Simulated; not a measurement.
Take SnS2 in the CdI2 type structure (space group P-3m1, No. 164; a = 3.6261 Å, c = 5.5729 Å; layered, stacked along the Cartesian z axis) as the base.

Now apply this change: a free-standing slab of 2 layers (6 atoms, 3 a layer) is cut normal to the stacking axis, with 15 Å of vacuum and the in-plane cell relaxed.

Levels (PAW): PBEsol-D3(BJ) (420 eV, no spin-orbit coupling); r2SCAN (500 eV, no spin-orbit coupling); HSE06 (420 eV, without spin-orbit coupling).

At the geometry relaxed with PBEsol-D3(BJ), these levels gave the following band gaps, in shuffled order: (a) 2.38 eV, (b) 1.85 eV, (c) 1.44 eV.

Problem. Match each gap to its level.

Solution. (a) HSE06; (b) r2SCAN; (c) PBEsol-D3(BJ).

Single points use the geometry relaxed with PBEsol-D3(BJ). HSE06 was sampled only on its mesh and at Γ, K and M, not at the semilocal valence band edge between K and Γ, so its gap is an upper bound. No phonon test of stability was made.
